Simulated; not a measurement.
# Pressure series in Mg2Sn

Start from Mg2Sn (space group Fm-3m, No. 225; a = 6.762 Å).

Cell and atoms are relaxed at each pressure.

Computed with DFT with r2SCAN, PAW potentials and a 500 eV plane-wave cutoff, spin-orbit coupling left out.

```
pressure (GPa)  volume per atom (Å³/atom)
--------------  -------------------------
-2                                 27.033
-1                                 26.359
0                                  25.763
4.2                                23.831
9                                  22.273
18                                 20.259
30                                      ?
45                                 16.934
60                                 15.812
```

Task: Fit the third-order Birch–Murnaghan form P(V) = (3B₀/2)[(V₀/V)^(7/3) − (V₀/V)^(5/3)]·[1 + (3/4)(B₀′ − 4)((V₀/V)^(2/3) − 1)] (squares taken in P) to the rows shown and predict the withheld row.

Result: Least squares on the printed values gives V₀ = 25.765 Å³/atom, B₀ = 46.3 GPa, B₀′ = 4.0; this predicts 18.467 Å³/atom, and the run gives 18.471 Å³/atom, 0.004 higher.

Load acts through the strain it causes; cell and atoms are relaxed under it. Whether these cells are dynamically stable was not tested. Competing high-pressure phases were not computed.
